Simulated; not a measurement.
rock-salt BaO (1 1 1) on zinc-blende GaP (1 1 1) (film strained to the substrate, faces as cut)

A periodic stack without vacuum, rock-salt BaO (1 1 1) on zinc-blende GaP (1 1 1) (film strained to the substrate, faces as cut): substrate slab Ga5P5, film Ba4O4, surface cells [[0, 1], [-1, 0]] and [[0, -1], [1, 0]], film strained by -1.2 and -1.2 %, faces P/Ga and O/Ba as cut (like faces can put a slab off its formula).

The start was prepared with a machine-learned potential, and the result is one local minimum, with the in-plane cell held and forces under 0.04 eV/Å; the film can end far from its bulk form.

The numbers are results of PBE (plane waves to 420 eV, PAW), not measurements. Spin–orbit coupling is left out; the runs are not spin-polarised; PBE gaps are too small against experiment. Its k-point mesh 7×7×1, Fermi–Dirac width 0.05 eV.

- interface area: 13.1 Å²
- period: 28.79 Å
- gaps between the outermost planes at the two interfaces: 1.87 and 2.33 Å
- Ba–Ga contacts across the interfaces within 1.22 times the sum of covalent radii: 4, mean 3.80 Å
- Ba–P contacts across the interfaces within 1.22 times the sum of covalent radii: 3, mean 3.25 Å
- Ga–O contacts across the interfaces within 1.22 times the sum of covalent radii: 1, mean 1.87 Å
- two interfaces: unlike (Ga against O, and Ba against P)

```yaml
crystal:
  lattice:
    - [3.89029, -0.00371, -0.17906]
    - [-1.94578, 3.37376, -0.01036]
    - [-2.53340, 0.46703, 28.93537]
  atoms:
    - { symbol: Ga, position: [0.80435, 0.10766, 0.09560] }
    - { symbol: Ga, position: [0.21853, 0.80403, 0.21323] }
    - { symbol: Ga, position: [0.67586, 0.46620, 0.32398] }
    - { symbol: Ga, position: [0.12653, 0.13834, 0.43543] }
    - { symbol: Ga, position: [0.88574, 0.48293, 0.52238] }
    - { symbol: P, position: [0.16461, 0.94869, 0.05265] }
    - { symbol: P, position: [0.24053, 0.69810, 0.13331] }
    - { symbol: P, position: [0.58211, 0.47091, 0.24023] }
    - { symbol: P, position: [0.03804, 0.13585, 0.35143] }
    - { symbol: P, position: [0.50205, 0.80977, 0.47483] }
    - { symbol: Ba, position: [0.33463, 0.15937, 0.63172] }
    - { symbol: Ba, position: [0.12119, 0.50505, 0.74517] }
    - { symbol: Ba, position: [0.90804, 0.85152, 0.85842] }
    - { symbol: Ba, position: [0.69481, 0.19870, 0.97158] }
    - { symbol: O, position: [0.95503, 0.48751, 0.58737] }
    - { symbol: O, position: [0.73621, 0.83359, 0.69521] }
    - { symbol: O, position: [0.52491, 0.18297, 0.80856] }
    - { symbol: O, position: [0.31567, 0.53568, 0.92169] }
```
